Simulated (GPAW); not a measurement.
GPAW is run on In₂O₃ (R-3c, 10 atoms in the cell), and the run fails. The aim is a self-consistent single point with DFT LDA (Perdew-Wang 92), plane waves, GPAW PAW datasets LDA (gpaw-data 1.0.1).

This input was run:

```python
from ase import Atoms
from ase.units import GPa
from gpaw import GPAW

atoms = Atoms(['In', 'In', 'In', 'In', 'O', 'O', 'O', 'O', 'O', 'O'],
              cell=[[2.743500, 1.583960, 4.836667],
                    [-2.743500, 1.583960, 4.836667],
                    [0.000000, -3.167921, 4.836667]],
              positions=[[0.357310, 0.357310, 0.357310],
                         [0.142690, 0.142690, 0.142690],
                         [0.642690, 0.642690, 0.642690],
                         [0.857310, 0.857310, 0.857310],
                         [0.548000, 0.952000, 0.250000],
                         [0.250000, 0.548000, 0.952000],
                         [0.952000, 0.250000, 0.548000],
                         [0.452000, 0.048000, 0.750000],
                         [0.750000, 0.452000, 0.048000],
                         [0.048000, 0.750000, 0.452000]],
              pbc=True)

calc = GPAW(mode={'name': 'pw', 'ecut': 950},
            xc='LDA',
            kpts=(3, 3, 3),
            occupations={'name': 'methfessel-paxton', 'width': 0.2, 'order': 0},
            nbands=-6,
            convergence={'density': 1e-05, 'energy': 1e-05, 'bands': -4},
            symmetry={'symmorphic': False, 'tolerance': 0.0005},
            maxiter=100,
            txt='-')

atoms.calc = calc

energy = atoms.get_potential_energy()
print('Energy (eV):', round(energy, 6))
forces = atoms.get_forces()
print('Forces (eV/Ang):')
print(forces.round(5))
stress = atoms.get_stress()
print('Stress (GPa, Voigt):', (stress / GPa).round(4))
```

Output, abridged:

```
Input parameters:
  convergence: {bands: -4,
                density: 1e-05,
                energy: 1e-05}
  kpts: [3 3 3]
  maxiter: 100
  mode: {ecut: 950,
         name: pw}
  nbands: -6
  occupations: {name: methfessel-paxton,
                order: 0,
                width: 0.2}
  symmetry: {symmorphic: False,
             tolerance: 0.0005}

species:
   [... lines left out ...]

Symmetries present (total): 1
Symmetries with fractional translations: 0
27 k-points: 3 x 3 x 3 Monkhorst-Pack grid
14 k-points in the irreducible part of the Brillouin zone
       k-points in crystal coordinates                weights
   0:     0.00000000    0.00000000    0.00000000          1/27
   1:     0.00000000    0.00000000    0.33333333          2/27
   2:     0.00000000    0.33333333   -0.33333333          2/27
   3:     0.00000000    0.33333333    0.00000000          2/27
   4:     0.00000000    0.33333333    0.33333333          2/27
   5:     0.33333333   -0.33333333   -0.33333333          2/27
   6:     0.33333333   -0.33333333    0.00000000          2/27
   7:     0.33333333   -0.33333333    0.33333333          2/27
   8:     0.33333333    0.00000000   -0.33333333          2/27
   9:     0.33333333    0.00000000    0.00000000          2/27
          ...
  13:     0.33333333    0.33333333    0.33333333          2/27

Wave functions: Plane wave expansion
  Cutoff energy: 950.000 eV
  Number of coefficients (min, max): 8371, 8399
  Pulay-stress correction: 0.000000 eV/Ang^3 (de/decut=0.000000)

Occupation numbers: Methfessel-Paxton:
  width: 0.2000  # eV
  order: 0

Eigensolver

Densities:
  Coarse grid: 42*42*42 grid
  Fine grid: 84*84*84 grid
  Total Charge: 0.000000

Density mixing:
  Method: separate
  Backend: pulay
  Linear mixing parameter: 0.05
  old densities: 5
  Damping of long wavelength oscillations: 50

Hamiltonian:
  XC and Coulomb potentials evaluated on a 84*84*84 grid
  External potential:
    NoExternalPotential

Number of atoms: 10
Number of atomic orbitals: 60
Number of bands in calculation: 50
Number of valence electrons: 88
Bands to converge: 46

Density initialized from atomic densities
Traceback (most recent call last):
   [... frames left out ...]
numpy.linalg.LinAlgError: The leading minor of order 19 of B is not positive definite. The factorization of B could not be completed and no eigenvalues or eigenvectors were computed.
```

Task: From the messages shown, name the fault and mend the input.

Result: The fault is this: fractional coordinates typed as Cartesian; here the program stops on it instead of giving results. To fix it, make label and numbers agree, by changing either. The program stopped with an error.

An input that runs soundly differs in these lines (not the only fix; some lines may just follow from the change or write a value another way):
```diff
-              positions=[[0.357310, 0.357310, 0.357310],
-                         [0.142690, 0.142690, 0.142690],
-                         [0.642690, 0.642690, 0.642690],
-                         [0.857310, 0.857310, 0.857310],
-                         [0.548000, 0.952000, 0.250000],
-                         [0.250000, 0.548000, 0.952000],
-                         [0.952000, 0.250000, 0.548000],
-                         [0.452000, 0.048000, 0.750000],
-                         [0.750000, 0.452000, 0.048000],
-                         [0.048000, 0.750000, 0.452000]],
+              scaled_positions=[[0.357310, 0.357310, 0.357310],
+                                [0.142690, 0.142690, 0.142690],
+                                [0.642690, 0.642690, 0.642690],
+                                [0.857310, 0.857310, 0.857310],
+                                [0.548000, 0.952000, 0.250000],
+                                [0.250000, 0.548000, 0.952000],
+                                [0.952000, 0.250000, 0.548000],
+                                [0.452000, 0.048000, 0.750000],
+                                [0.750000, 0.452000, 0.048000],
+                                [0.048000, 0.750000, 0.452000]],
-            nbands=-6,
-            convergence={'density': 1e-05, 'energy': 1e-05, 'bands': -4},
+            nbands=-16,
+            convergence={'density': 1e-05, 'energy': 1e-05},
```

With that input, the run converged in 20 iterations: free energy E − TS (from the program's reference atoms) -66.0884 eV; largest force (vector length) 0.157 eV/Å (DFT LDA (Perdew-Wang 92), plane waves, GPAW PAW datasets LDA (gpaw-data 1.0.1)).

On the sound input: the starting cell comes from a database of published, mostly measured structures (it also holds non-ambient and calculated ones), without a prior relaxation at this level.
